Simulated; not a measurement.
A geometry from early in the relaxation of F on the (0001) surface of corundum (every outer O closed by H; a constructed slab, bottom: 3 O), one in a cell of 20 Å², started at the site 'hollow H-H-H over O at depth 7.4 Å'.

Host crystal: corundum, with a band gap (PBE, scalar-relativistic without spin-orbit coupling).

```yaml
crystal:
  lattice:
    - [4.80875, 0.00000, 0.00000]
    - [-2.40438, 4.16450, 0.00000]
    - [0.00000, 0.00000, 27.50000]
  atoms:
    - { symbol: O, position: [0.63792, 0.69008, 0.38032] }
    - { symbol: O, position: [0.31159, 0.99196, 0.38252] }
    - { symbol: O, position: [0.01103, 0.35469, 0.38101] }
    - { symbol: Al, position: [0.98036, 0.00547, 0.41408] }
    - { symbol: Al, position: [0.32124, 0.67504, 0.42584] }
    - { symbol: O, position: [0.29365, 0.31521, 0.46001] }
    - { symbol: O, position: [0.98823, 0.69919, 0.45990] }
    - { symbol: O, position: [0.67818, 0.00827, 0.45982] }
    - { symbol: Al, position: [0.65369, 0.34209, 0.49018] }
    - { symbol: Al, position: [0.98732, 0.00771, 0.50971] }
    - { symbol: O, position: [0.96339, 0.34156, 0.54003] }
    - { symbol: O, position: [0.65300, 0.64772, 0.53979] }
    - { symbol: O, position: [0.34495, 0.03203, 0.54015] }
    - { symbol: Al, position: [0.32085, 0.67482, 0.57405] }
    - { symbol: Al, position: [0.64971, 0.33376, 0.58583] }
    - { symbol: O, position: [0.62257, 0.99140, 0.61963] }
    - { symbol: O, position: [0.33127, 0.36479, 0.61886] }
    - { symbol: O, position: [0.99433, 0.66530, 0.61736] }
    - { symbol: H, position: [0.64433, 0.48945, 0.37930] }
    - { symbol: H, position: [0.27977, 0.91184, 0.34963] }
    - { symbol: H, position: [0.13053, 0.38729, 0.35117] }
    - { symbol: H, position: [0.82960, 0.99780, 0.62063] }
    - { symbol: H, position: [0.41827, 0.48460, 0.64868] }
    - { symbol: H, position: [0.04268, 0.63380, 0.65026] }
    - { symbol: F, position: [0.06781, 0.34189, 0.67863] }
```

Model: 25-atom slab, 8.3 Å thick at the start with caps and adatoms under the adsorbate (thin: gaps and levels are the slab's own), 5x5x1 mesh, Fermi-Dirac 0.01 eV, dipole correction, one frame; no symmetry held; spin-polarised, no spin-orbit, no U, no dispersion correction.

Q: Which of the free atoms feel forces over three tenths of the largest in PBE, and what are they? Held atoms (counted from 1): 1, 2, 3, 4, 5, 6, 7, 8, 19, 20, 21.

A: 

| atom | Fx (eV/Å) | Fy | Fz |
|---|---|---|---|
| O18 | -0.57 | 0.41 | -1.42 |
| F25 | 0.11 | -0.25 | 1.49 |
| O16 | -0.28 | -0.45 | -0.95 |
| Al15 | 0.99 | -0.25 | 0.20 |
| O17 | 0.35 | 0.29 | -0.83 |
| Al14 | -0.54 | 0.49 | 0.23 |
| H24 | 0.20 | -0.34 | 0.63 |
| H23 | 0.06 | 0.29 | 0.56 |
